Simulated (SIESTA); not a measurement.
Convergence study of the SCF threshold for CdI₂ (P3m1, 6 atoms in the cell)

```xyz
6
Lattice="4.2582 0.0000 0.0000 -2.1291 3.6877 0.0000 0.0000 0.0000 14.5233" Properties=species:S:1:pos:R:3 pbc="T T T"
Cd     0.0000     2.4585     7.3122
Cd     2.1291     1.2292     0.0006
I      0.0000     0.0000     8.9738
I      0.0000     0.0000     1.7121
I      2.1291     1.2292     5.5491
I      0.0000     2.4585    12.8107
```

Computed with LDA PW92, numerical atomic orbitals TZP, PseudoDojo LDA standard norm-conserving potentials (rewritten from UPF to PSML) run with SIESTA.

Base settings: XC.functional = LDA; XC.authors = PW92; potentials = PseudoDojo LDA standard; PAO.BasisSize = TZP; PAO.EnergyShift = 0.005 Ry; MeshCutoff = 400 Ry; kgrid.MonkhorstPack = 3 3 1; OccupationFunction = FD; ElectronicTemperature = 10 K; MaxSCFIterations = 150.

In this ladder: SCF.DM.Tolerance = default; SCF.DM.Converge = false; SCF.H.Converge = false; SCF.FreeE.Converge = true.

The mesh stays at the base's, so the ladder's end is converged at best in this setting alone.

Only quantities that move along the ladder and can be compared are tabulated; the gap is left out on so coarse a mesh.

The starting cell comes from a database of computed structures (which also holds hypothetical and non-ambient phases and stackings), without a prior relaxation at this level. Its lattice was rescaled by up to half a per cent. One atom was moved a little off its site on purpose. Values carry the incompleteness of an atom-centred basis.

```tsv
SCF.FreeE.Tolerance	largest difference of a force vector from the last step's (eV/Å)
1.0E-01 eV	0.038
1.0E-02 eV	0.016
1.0E-03 eV	0.006
1.0E-04 eV	0.001
1.0E-05 eV	0.001
1.0E-06 eV	0.000
1.0E-07 eV	0.000
1.0E-08 eV	0.000
1.0E-10 eV	0.000
1.0E-12 eV	0.000
```

Coarsest SCF.FreeE.Tolerance that holds the forces within 0.01 eV/Å of the last step, with all finer ones: 1.0E-03 eV; the step before is off by 0.016 eV/Å.
